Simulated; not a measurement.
## MgCO3 (R-3c, No. 167)

Level of theory: r²SCAN+rVV10 (PAW).

Run with plane-wave cutoff 560 eV, 10×10×10 k mesh, Fermi–Dirac smearing 0.01 eV, scalar-relativistic PAW data made under PBE.

Cell (relaxed at this level):

```cif
data_C6Mg6O18
_chemical_formula_sum 'Mg6 O18 C6'
_space_group_name_H-M_alt 'R-3c :H'
_space_group_IT_number 167
_space_group_name_Hall '-R 3 2"c'
_cell_length_a 4.62557
_cell_length_b 4.62557
_cell_length_c 14.84974
_cell_angle_alpha 90.000
_cell_angle_beta 90.000
_cell_angle_gamma 120.000
loop_
_atom_site_label
_atom_site_type_symbol
_atom_site_symmetry_multiplicity
_atom_site_Wyckoff_symbol
_atom_site_fract_x
_atom_site_fract_y
_atom_site_fract_z
_atom_site_occupancy
Mg1 Mg 6 b 0.00000 0.00000 0.00000 1
O1 O 18 e 0.27766 0.27766 0.25000 1
C1 C 6 a 0.00000 0.00000 0.25000 1
```
(The calculation used a cell of 10 atoms; values per cell refer to that cell.)

| Quantity | Value |
|---|---|
| band gap | 5.82 eV (on the SCF k mesh) |
| Γ–Γ gap | 6.49 eV |

Static lattice: no zero-point or thermal effects.

It cost around 4 core-minutes (rough) of CPU time.
